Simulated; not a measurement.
**Defect calculation: Co on the Al site in corundum**

The numbers are results of PBE, PAW (plane waves to 420 eV), not measurements. A 2×2×1 supercell of 120 sites was used; the energies come from a 2×2×2 Γ-centred sampling of its zone. Site at the start: the Al site. Finite-size correction: monopole term and site-potential alignment. Dielectric constants: PBE linear response of the host. Host gap at this level: 5.85 eV. These values are not converged in cell size to better than tenths of an eV. Levels are measured in PBE's own, too narrow, gap. Spin–orbit coupling is left out, and no Hubbard U is applied to the open shells. Each state is the lowest found from its start.

Formation energies E_f are given with the Fermi level at the valence-band maximum. Chemical conditions: Al-rich (Δμ(Al) = 0.00 eV, Δμ(Co) = -1.77 eV, bounded by Al9Co2 (P2_1/c); only phases computed here count, gases as isolated molecules at 0 K); O-rich (Δμ(Al) = -7.45 eV, Δμ(Co) = -1.30 eV, bounded by CoO (R3m); only phases computed here count, gases as isolated molecules at 0 K). Co3O4, the stable cobalt oxide in oxygen, isn't among the bounding phases, so the O-rich formation energies are likely too low, and their negative values don't show that Co dissolves spontaneously. The transition levels don't depend on this. Reference phases: Al: fcc Al, Co: hcp Co, ferromagnetic.

```json
[
 {"charge": "+1", "moment (μB)": "1.0", "point group": "C3", "largest move off a lattice site (Å)": "0.08", "image correction with alignment (eV)": "0.24", "E_f, Al-rich (eV)": "6.21", "E_f, O-rich (eV)": "-1.71", "above the lowest spin state (eV)": "0.00"},
 {"charge": "+1", "moment (μB)": "1.0", "point group": "C3", "largest move off a lattice site (Å)": "0.08", "image correction with alignment (eV)": "0.24", "E_f, Al-rich (eV)": "6.21", "E_f, O-rich (eV)": "-1.71", "above the lowest spin state (eV)": "0.00"},
 {"charge": "0", "moment (μB)": "not spin-polarised", "point group": "C3", "largest move off a lattice site (Å)": "0.10", "image correction with alignment (eV)": "0.00", "E_f, Al-rich (eV)": "7.00", "E_f, O-rich (eV)": "-0.92", "above the lowest spin state (eV)": "0.00"},
 {"charge": "0", "moment (μB)": "0.0", "point group": "C3", "largest move off a lattice site (Å)": "0.10", "image correction with alignment (eV)": "0.00", "E_f, Al-rich (eV)": "7.00", "E_f, O-rich (eV)": "-0.92", "above the lowest spin state (eV)": "0.00"},
 {"charge": "−1", "moment (μB)": "1.0", "point group": "C1", "largest move off a lattice site (Å)": "0.17", "image correction with alignment (eV)": "0.11", "E_f, Al-rich (eV)": "10.46", "E_f, O-rich (eV)": "2.54", "above the lowest spin state (eV)": "0.00"},
 {"charge": "−1", "moment (μB)": "1.0", "point group": "C1", "largest move off a lattice site (Å)": "0.17", "image correction with alignment (eV)": "0.11", "E_f, Al-rich (eV)": "10.46", "E_f, O-rich (eV)": "2.54", "above the lowest spin state (eV)": "0.00"},
 {"charge": "−2", "moment (μB)": "2.0", "point group": "C3", "largest move off a lattice site (Å)": "0.20", "image correction with alignment (eV)": "0.59", "E_f, Al-rich (eV)": "15.19", "E_f, O-rich (eV)": "7.27", "above the lowest spin state (eV)": "0.00"},
 {"charge": "−2*", "moment (μB)": "not spin-polarised", "point group": "–", "largest move off a lattice site (Å)": "0.18", "image correction with alignment (eV)": "–", "E_f, Al-rich (eV)": "–", "E_f, O-rich (eV)": "–", "above the lowest spin state (eV)": "1.37"}
]
```

* This state without spin polarisation lies above the spin-polarised one of the same charge, and is given no formation energy or level.

Point groups are those of the whole cell at tolerances of 0.03 and 0.1 Å ("near" where only the looser one holds); none is given for unsettled states.

Starting moments that weren't kept: charge +1 began with 5 μB and ended with 1.0; charge 0 began with 4 μB and ended with 0.0; charge −1 began with 3 μB and ended with 1.0. No high-spin state was held in these charges, so whether one lies lower isn't settled here.

Transition levels above the valence-band maximum: ε(+1/0) = 0.79 eV; ε(0/−1) = 3.46 eV; ε(−1/−2) = 4.73 eV. On the lower envelope of the bound states, inside the gap: (+1/0) at 0.79 eV; (0/−1) at 3.46 eV; (−1/−2) at 4.73 eV.

Flagged in the runs: a host whose relaxation on this sampling wasn't shown to rest, a strain field that reaches the edge of the cell.

All states together cost very roughly 9 core-hours.
